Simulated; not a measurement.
cubic perovskite BaHfO3, (001) cell, strained to SrZrO3 (untilted and non-polar, as the cell's symmetry holds it, where a distortion can lie lower; held in plane at the lattice of SrZrO3): strain -0.81 and -0.81 % in plane, +0.42 % along the normal after relaxing.

```yaml
crystal:
  lattice:
    - [4.17207, 0.00000, 0.00000]
    - [0.00000, 4.17207, 0.00000]
    - [0.00000, 0.00000, 4.22416]
  atoms:
    - { symbol: Ba, position: [0.00000, 0.00000, 0.00000] }
    - { symbol: O, position: [0.50000, 0.50000, 0.00000] }
    - { symbol: Hf, position: [0.50000, 0.50000, 0.50000] }
    - { symbol: O, position: [0.50000, 0.00000, 0.50000] }
    - { symbol: O, position: [0.00000, 0.50000, 0.50000] }
```

Levels used, each named beside its values: PBE (plane waves to 420 eV, PAW); r2SCAN (plane waves to 500 eV, PAW); PBE with spin-orbit coupling (plane waves to 420 eV, PAW); HSE06 (plane waves to 420 eV, PAW); HSE06 with spin-orbit coupling (plane waves to 420 eV, PAW). Geometries and values that name no level are of the first. Values not marked SOC have no spin–orbit coupling; PBE gaps are too small against experiment. Its k-point mesh 8×8×7, Fermi–Dirac width 0.01 eV. HSE06 ran on meshes of its own (5×5×5, 4×4×4); its edges and gaps are taken over the mesh and over extra points off it, mostly where PBE has its edges.

All levels ran on one geometry.

```csv
level,mesh,gap (eV),valence edge over the mean potential (eV),conduction edge (eV)
PBE,8×8×7,3.61,4.27,7.88
r2SCAN,8×8×7,4.14,3.93,8.07
HSE06,5×5×5,[?],[?],[?]
PBE+SOC,8×8×7,3.53,4.26,7.79
HSE06+SOC,4×4×4,[?],[?],[?]
```

Fill in the missing entries.


- HSE06, gap (eV): 5.12
- HSE06, valence edge over the mean potential (eV): 3.21
- HSE06, conduction edge (eV): 8.34
- HSE06+SOC, gap (eV): 5.05
- HSE06+SOC, valence edge over the mean potential (eV): 3.21
- HSE06+SOC, conduction edge (eV): 8.26
